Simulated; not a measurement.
Cell and atoms of amorphous Hf18O37Sr:

```yaml
crystal:
  lattice:
    - [9.09132, -0.39832, -0.27998]
    - [-0.39832, 9.06118, -0.08782]
    - [-0.27998, -0.08782, 8.89375]
  atoms:
    - { symbol: Hf, position: [0.55829, 0.61840, 0.61213] }
    - { symbol: Hf, position: [0.29867, 0.71879, 0.33059] }
    - { symbol: Hf, position: [0.99148, 0.29402, 0.95243] }
    - { symbol: Hf, position: [0.62382, 0.02356, 0.47000] }
    - { symbol: Hf, position: [0.43485, 0.08844, 0.15524] }
    - { symbol: Hf, position: [0.63891, 0.41618, 0.93112] }
    - { symbol: Hf, position: [0.82069, 0.33926, 0.61856] }
    - { symbol: Hf, position: [0.59377, 0.42246, 0.28453] }
    - { symbol: Hf, position: [0.19691, 0.26277, 0.33071] }
    - { symbol: Hf, position: [0.97769, 0.90801, 0.14216] }
    - { symbol: Hf, position: [0.97042, 0.64623, 0.83476] }
    - { symbol: Hf, position: [0.63600, 0.75895, 0.19699] }
    - { symbol: Hf, position: [0.37196, 0.21033, 0.75001] }
    - { symbol: Hf, position: [0.95145, 0.50297, 0.25386] }
    - { symbol: Hf, position: [0.34652, 0.77279, 0.91179] }
    - { symbol: Hf, position: [0.16141, 0.50289, 0.59469] }
    - { symbol: Hf, position: [0.91533, 0.82593, 0.50384] }
    - { symbol: Hf, position: [0.08520, 0.99119, 0.80070] }
    - { symbol: O, position: [0.06631, 0.76589, 0.30018] }
    - { symbol: O, position: [0.57561, 0.56178, 0.08252] }
    - { symbol: O, position: [0.19722, 0.62472, 0.80138] }
    - { symbol: O, position: [0.50798, 0.61903, 0.35637] }
    - { symbol: O, position: [0.50225, 0.09496, 0.62847] }
    - { symbol: O, position: [0.99298, 0.63965, 0.57995] }
    - { symbol: O, position: [0.30800, 0.97785, 0.82989] }
    - { symbol: O, position: [0.80733, 0.78395, 0.04652] }
    - { symbol: O, position: [0.03643, 0.29250, 0.17775] }
    - { symbol: O, position: [0.78133, 0.26796, 0.85160] }
    - { symbol: O, position: [0.17927, 0.50784, 0.34771] }
    - { symbol: O, position: [0.94815, 0.06417, 0.97414] }
    - { symbol: O, position: [0.16470, 0.21206, 0.84745] }
    - { symbol: O, position: [0.52999, 0.91694, 0.05264] }
    - { symbol: O, position: [0.38319, 0.31709, 0.23725] }
    - { symbol: O, position: [0.75780, 0.37272, 0.15090] }
    - { symbol: O, position: [0.24908, 0.29617, 0.56033] }
    - { symbol: O, position: [0.75143, 0.54532, 0.77007] }
    - { symbol: O, position: [0.49268, 0.21830, 0.96519] }
    - { symbol: O, position: [0.59741, 0.17122, 0.30299] }
    - { symbol: O, position: [0.67900, 0.81456, 0.54944] }
    - { symbol: O, position: [0.80400, 0.12072, 0.58718] }
    - { symbol: O, position: [0.90127, 0.84119, 0.74539] }
    - { symbol: O, position: [0.09821, 0.82576, 0.96722] }
    - { symbol: O, position: [0.32842, 0.69630, 0.11877] }
    - { symbol: O, position: [0.81127, 0.92728, 0.30787] }
    - { symbol: O, position: [0.08168, 0.97475, 0.57224] }
    - { symbol: O, position: [0.78696, 0.62099, 0.31874] }
    - { symbol: O, position: [0.47445, 0.41973, 0.75881] }
    - { symbol: O, position: [0.98020, 0.52083, 0.02491] }
    - { symbol: O, position: [0.64264, 0.42046, 0.51150] }
    - { symbol: O, position: [0.33847, 0.65367, 0.55834] }
    - { symbol: O, position: [0.00733, 0.41671, 0.75043] }
    - { symbol: O, position: [0.46128, 0.90328, 0.32680] }
    - { symbol: O, position: [0.96057, 0.36883, 0.45084] }
    - { symbol: O, position: [0.21715, 0.06069, 0.22037] }
    - { symbol: O, position: [0.52176, 0.73234, 0.80182] }
    - { symbol: Sr, position: [0.69155, 0.97174, 0.84305] }
```

Methods: PBE, scalar-relativistic without spin-orbit coupling; r2SCAN, scalar-relativistic without spin-orbit coupling; HSE06, scalar-relativistic without spin-orbit coupling. Neutral PBE cell, which sets geometry, pressure and energy: sampling: a 2×2×2 Γ-centred mesh; Fermi-Dirac width 0.02 eV; no spin polarisation. Exact exchange is cut at the faces of this 9 Å cell, which leaves hybrid gaps a finite-size error.

It comes from a melt-quench run on a machine-learned potential (CHGNet), relaxed afterwards by DFT. O atoms were pushed apart under 1.9 Å during the dynamics, to hinder bonds among them. The hot cell started wider than the set density and was brought back towards it in steps. It is the lowest in DFT energy of 2 quenches. It is a model cell: composition and starting density were chosen by hand, and all elements were melted together. No dispersion term was used. Its density started from a set value of 8.83 and ended at 8.85 g/cm³. The quench (nominally 300 K/ps over its main leg) was far faster than any real one, so the model tends to hold more defects than a real film. One small periodic cell is one sample of the glass; other quenches scatter about these values. Volume and shape were free in the relaxation.

Task: Give the pressure, the energy against reference phases and the spacing of the highest filled and lowest empty levels.

Result: 
| Item | Value |
|---|---|
| Pressure on a 2×2×2 Γ-centred mesh | -0.02 GPa |
| Largest force and stress component on that mesh (the relaxation ran on the zone centre alone) | 0.12 eV/Å and 0.1 GPa |
| Energy relative to HfO2 (P2_1/c) + SrHfO3 (I4/mcm) (lowest mix at this level among the phases computed, not always the ambient ones) | 16.0 kJ/mol of atoms |
| Level gap on a 2×2×2 Γ-centred mesh (PBE) | 3.82 eV |
| Level gap at the zone centre (PBE) | 3.82 eV |
| Level gap at the zone centre (r2SCAN) | 4.28 eV |
| Level gap at the zone centre (HSE06) | 5.39 eV |
| Distance between the nearest levels spread over more than a fifth of the atoms or a third of the atoms of their main element (six at least) (PBE, zone centre) | 4.13 eV |

Task: At PBE and the zone centre, how localised are the states just below and above the Fermi level (participation number: the atoms over which a state spreads)?

Result: The highest filled state is spread over 8.3 atoms' worth, largest on O34, with weights by element (charge in smoothed Voronoi cells) O 0.95, Hf 0.04, Sr 0.00. The lowest empty state is spread over 17.2 atoms' worth, largest on Hf18, with weights by element (charge in smoothed Voronoi cells) Hf 0.55, O 0.45, Sr 0.00.

At PBE the levels at the filled edge of the gap are localised (band-tail or defect states), and the nearest spread-out levels lie 4.1 eV apart at the zone centre.

Cut-offs for bonds: Hf-Hf 3.34 Å, Hf-O 2.68 Å, Hf-Sr 3.76 Å, O-O 1.58 Å, O-Sr 3.13 Å, Sr-Sr 4.18 Å. Two cations that share two anions don't count as bonded, nor two that share one unless they lie closer than Hf-Hf 3.25 Å, Hf-Sr 3.66 Å, Sr-Sr 4.07 Å.

Added carriers, by the program with PBE, scalar-relativistic without spin-orbit coupling on the zone centre alone. Charged cells keep the cell fixed and stand in a uniform background, with no image correction, at a width of 0.01 eV; where the count is odd the moment is locked at 1 μB, unless the neutral cell bore moments. Each starts from the undistorted neutral geometry alone. PBE's self-interaction favours spread-out carriers, so it can miss traps that a hybrid finds.

Task: What happens at PBE when the cell takes an extra electron and the atoms relax?

Result: Relaxation lowers the charged cell by 0.27 eV. The largest moves are O31 0.20 Å, O25 0.11 Å, O30 0.09 Å, O45 0.09 Å. The level that holds the added charge spreads over 8.5 atoms' worth, most on Hf18 (weight 0.30): a partly localised carrier. No bond crosses its cut-off with a change of over 0.15 Å (metal-metal contacts aside). Made neutral again at that geometry, the cell lies +0.50 eV from the neutral start.

Task: What happens at PBE when the cell takes a hole and the atoms relax?

Result: Relaxation lowers the charged cell by 0.25 eV. The largest moves are O43 0.20 Å, O34 0.15 Å, O19 0.14 Å, Hf14 0.13 Å. The level that was emptied spreads over 3.7 atoms' worth, most on O34 (weight 0.40): a localised (trapped) carrier, which neighbours of that atom can share. No bond crosses its cut-off with a change of over 0.15 Å (metal-metal contacts aside). Made neutral again at that geometry, the cell lies +0.72 eV from the neutral start.
